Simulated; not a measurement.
Input and output of a self-consistent single point for Li2NiF4 (Imma, 14 atoms in the cell) (unnamed code).

Method: PBEsol, default PAW files made with PBE (plane waves; the unnamed code).

```
CELL_PARAMETERS angstrom
     -2.86511     2.93753     4.08295
      2.86511    -2.93753     4.08295
      2.86511     2.93753    -4.08295
ATOMIC_POSITIONS crystal
  Li 0.11460 0.36460 0.75000
  Li 0.88540 0.63540 0.25000
  Li 0.50000 0.50000 0.50000
  Li 0.50000 0.00000 0.00000
  Ni 0.00000 0.00000 0.00000
  Ni 0.50000 0.00000 0.50000
  F  0.25320 0.24082 0.48762
  F  0.74680 0.75918 0.51238
  F  0.25320 0.76558 0.01238
  F  0.74680 0.23442 0.98762
  F  0.72395 0.24006 0.48389
  F  0.27605 0.75994 0.51611
  F  0.25617 0.24006 0.01611
  F  0.74383 0.75994 0.98389
```
Moments meant for the start (each program seeds them in its own way; μB, in the order of the atoms Li Li Li Li Ni Ni F F F F F F F F): 0.0 0.0 0.0 0.0 2.0 2.0 0.0 0.0 0.0 0.0 0.0 0.0 0.0 0.0.

Reference input (self-consistent single point, DFT, HSE06, plane waves, default PAW files made with PBE): basis.ecutwfc = 30.9 Ry; kpoints.mp_grid.grid = 3 3 3; kpoints.mp_grid.shift = 0.5 0.5 0.5; hamiltonian.xc = hse06; hamiltonian.pseudopotentials = {kind: paw} (the program's default PAW files); magnetization.spin_polarized = true; scf.occupations.method = gaussian; scf.occupations.width = 0.0007 Ry. This run's input differs from it in these lines:

Unnamed-code input:
```diff
@@ -27,3 +27,3 @@
 hamiltonian:
-  xc: hse06
+  xc: pbesol
   pseudopotentials:
```

Output, abridged:

```
SCF iter   1: F=—  HF=-18867.334371 eV  |F-HF|=—  |Δ(HF+E_count)|=         —  Δρ=3.36e-1 (↑1.38e-1 ↓3.36e-1)  dr2=2.31e2  dr2_m=1.59e1  M=-0.056 μB ∫|m|=0.260 μB  β_m=0.30  ethr=3.10e-3  ⟨swp⟩=6.1  Hψ=4343  notcnv=0  defer=29
Mixer restart at iter 1: flushing history
all-band conjugate gradients solve this SCF's bands
preconditioner: auto → Resta (q_TF=auto, 2.604 Å⁻¹)
   [... lines left out ...]
SCF iter  13: F=—  HF=-18836.572530 eV  |F-HF|=—  |Δ(HF+E_count)|=   9.22e-8  Δρ=2.42e-6 (↑2.28e-6 ↓2.42e-6)  dr2=2.00e-8  dr2_m=3.94e-10  M=4.000 μB ∫|m|=4.115 μB  β_m=0.91  ethr=3.14e-10  ⟨swp⟩=2.0  Hψ=1567  notcnv=0  defer=171
SCF iter  14: F=-18836.572530 eV  HF=-18836.572530 eV  |F-HF|=2.64e-9  |Δ(HF+E_count)|=   4.28e-9  Δρ=1.51e-6 (↑1.21e-6 ↓1.51e-6)  dr2=5.98e-9  dr2_m=1.89e-10  M=4.000 μB ∫|m|=4.115 μB  ethr=1.92e-11  ⟨swp⟩=10.8  Hψ=5466  notcnv=0
SCF 1 converged in 14 iterations: F = -18836.572530 eV  dr2 = 5.98e-9
Magnetization: 4.0000 μB (54.0000 up, 50.0000 down)
Absolute magnetization: 4.1133 μB (∫|ρ↑−ρ↓|, with the PAW one-centre terms)
Spin contamination: 0.0037 ħ² per cell (⟨S²⟩ above its minimum at these occupations)
Per-site moments (μB) at R_I (Å): [(0.0013238828365841593, 0.7693442747418567), (0.0013238828365842517, 0.7693442747418571), (-0.00047868274810468987, 0.8195173598454674), (-0.00047868274810503796, 0.8195173598454674), (1.6233610000120904, [...]
Free energy (F): -18836.572530 eV
Internal energy: -18836.572530 eV  (E = F + TS)
E sigma→0 (E₀):  -18836.572530 eV
Fermi energy:    5.748297 eV
--- Forces (eV/Å), atoms counted from 1 ---
  atom   1  Li     0.00000000     0.00000000    -0.07391628
  atom   2  Li     0.00000000     0.00000000     0.07391628
   [... lines left out ...]
  atom  14  F      0.00000000     0.00598706     0.01110499
--- Stress (GPa, compression-positive) ---
        2.027303       0.000000       0.000000
        0.000000       1.842226       0.000000
        0.000000       0.000000       2.062187
  P = ⅓ Tr σ = 1.9772 GPa (19.772 kbar)
  The stress holds the Pulay correction. Without it, at fixed plane waves, as pw.x and ABINIT print it: P = 1.2299 GPa
```

The run converged in 14 iterations. 

The starting cell comes from a database of computed structures (which also holds hypothetical and non-ambient phases and stackings), without a prior relaxation at this level. Its lattice was rescaled by a random factor within 2.5 % of one. The magnetic order is the one reached from the typed start; others were not searched systematically. The unnamed code's pressure includes its estimate of the finite-basis (Pulay) stress. Without the estimate this run gives 1.23 GPa.
